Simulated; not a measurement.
A user runs the unnamed code on the (001) slab of TiS2 (cut from a parent of space group no. 164; 6 atoms in the cell) and asks whether the run is sound. The aim is a self-consistent single point with DFT, revPBE, plane waves, PAW files made with PBE.

Input as run:

Unnamed-code input:
```yaml
# TiS2
crystal:
  lattice:
    - [3.403180, 0.000000, 0.000000]
    - [-1.701590, 2.947241, 0.000000]
    - [0.000000, 0.000000, 20.550000]
  atoms:
    - { symbol: Ti, position: [0.000000, 0.000000, 0.361314] }
    - { symbol: Ti, position: [0.000000, 0.000000, 0.638686] }
    - { symbol: S, position: [0.333333, 0.666667, 0.430657] }
    - { symbol: S, position: [0.666667, 0.333333, 0.291971] }
    - { symbol: S, position: [0.333333, 0.666667, 0.708029] }
    - { symbol: S, position: [0.666667, 0.333333, 0.569343] }
basis:
  ecutwfc: 60
kpoints:
  mp_grid:
    grid: [11, 11, 1]
hamiltonian:
  xc: revpbe
  pseudopotentials:
    paw: { folder: ./paw }
    kind: paw
scf:
  occupations:
    method: cold
    width: 0.2
output:
  forces: true
  eigenvalues: true
  stress: true
```

The program printed (abridged):

```
   [... lines left out ...]
Pseudopotential: Ti, paw, valence charge 12
Pseudopotential: S, paw, valence charge 6
Crystal: 6 atoms, lattice volume = 206.116 Å³
Basis set: ecut = 60 eV, 205 PW (Γ), exchange–correlation on 18×18×108 points (8 copies of the dense FFT grid, shifted against one another)
Bands: 30, of which v1, the nominal top of the filled ones, is band 24 counted from 1 (23 counted from 0)
Symmetry: 12 space group operations
Space group: P-3m1 (ITA 164), of the structure as read, at distance tolerance 5.9e-5 Å
k-points: 16 of 121
PAW frozen core: Ti, regenerated for the run's functional, and the local potential with it
PAW frozen core: S, regenerated for the run's functional, and the local potential with it
Initial density: superposition of atomic densities (neutral atoms: chi_scale 0, normalization atom)
Initial wavefunctions: pseudopotential atomic-orbital guess
Eigensolver: davidson
Functional: x = revpbe(κ = 1.245, μ = 0.2195149727645171), c = pbe(β = 0.06672455060314922)
SCF iter   1: F=—  HF=-8311.759449 eV  |F-HF|=—  |Δ(HF+E_count)|=         —  Δρ=4.19e-1  dr2=3.02e2  ethr=3.10e-3  ⟨swp⟩=6.9  Hψ=2327  notcnv=0
all-band conjugate gradients solve this SCF's bands
preconditioner: auto → Resta (q_TF=auto, 2.140 Å⁻¹)
   [... lines left out ...]
SCF iter  10: F=—  HF=-8079.256169 eV  |F-HF|=—  |Δ(HF+E_count)|=   7.46e-7  S|Δr|=    0.00e0  Δρ=1.37e-4  dr2=2.67e-5  ethr=9.43e-9  ⟨swp⟩=1.0  Hψ=466  notcnv=0  defer=18
SCF iter  11: F=—  HF=-8079.256167 eV  |F-HF|=—  |Δ(HF+E_count)|=   2.16e-6  S|Δr|=    0.00e0  Δρ=7.98e-5  dr2=8.80e-6  ethr=9.43e-9  ⟨swp⟩=2.0  Hψ=677  notcnv=0  defer=18
SCF iter  12: F=-8079.256166 eV  HF=-8079.256166 eV  |F-HF|=2.53e-8  |Δ(HF+E_count)|=   7.68e-7  S|Δr|=    0.00e0  Δρ=7.36e-6  dr2=9.82e-8  ethr=2.08e-10  ⟨swp⟩=12.2  Hψ=3207  notcnv=0
SCF 1 converged in 12 iterations: F = -8079.256166 eV  dr2 = 9.82e-8
Stability not checked (fill_not_monotonic)
Free energy (F): -8079.256166 eV
Internal energy: -8079.259485 eV  (E = F + TS)
E sigma→0 (E₀):  -8079.257272 eV
Entropy (-TS):   0.003319 eV (0.553 meV/atom)
Fermi energy:    2.578672 eV
--- Forces (eV/Å), atoms counted from 1 ---
  atom   1  Ti     0.00000000     0.00000000     0.06352034
  atom   2  Ti    -0.00000000    -0.00000000    -0.06352034
  atom   3  S     -0.00000000    -0.00000000    -6.23051692
   [... lines left out ...]
  atom   6  S      0.00000000     0.00000000     6.23051692
--- Stress (GPa, compression-positive) ---
      -24.341718       0.000000      -0.000000
        0.000000     -24.341718       0.000000
       -0.000000       0.000000     -29.319231
  P = ⅓ Tr σ = -26.0009 GPa (-260.009 kbar)
  The stress holds the Pulay correction. Without it, at fixed plane waves, as pw.x and ABINIT print it: P = -479.2261 GPa
```

**Question.** Is this run sound? If not, what is wrong?

**Answer.** The run is not sound. The fault is this: a cutoff meant in Ry typed as a bare number, read as eV. A bare number is read in the key's own unit, and eV, Ry (13.6 eV) and Ha (27.2 eV) lie far apart, so the setting ends up far from the one that was meant. To fix it, convert the value to the unit that the key expects. The run converged in 12 iterations without an error; against the sound input the free energy rises by 92.0 eV/atom and the largest force goes from 0.159 to 6.231 eV/Å.

An input that runs soundly differs in these lines (not the only fix; some lines may just follow from the change or write a value another way):
```diff
-basis:
-  ecutwfc: 60
```

With that input, the run converged in 10 iterations: free energy E − TS (on the zero of these files) -8631.5008 eV; Fermi level (on the code's own zero) 1.82 eV; pressure averaged over the cell with its vacuum 1.35 GPa; largest force (vector length) 0.159 eV/Å (DFT, revPBE, plane waves, PAW files made with PBE).

On the sound input: the starting cell has typed, rounded lattice constants, without a prior relaxation at this level. The slab is cut from that crystal, and its faces are unrelaxed. Its lattice was rescaled in the plane by a random factor within 2.5 % of one. Spin polarisation is off, so a magnetic state, if there is one, cannot be reached.
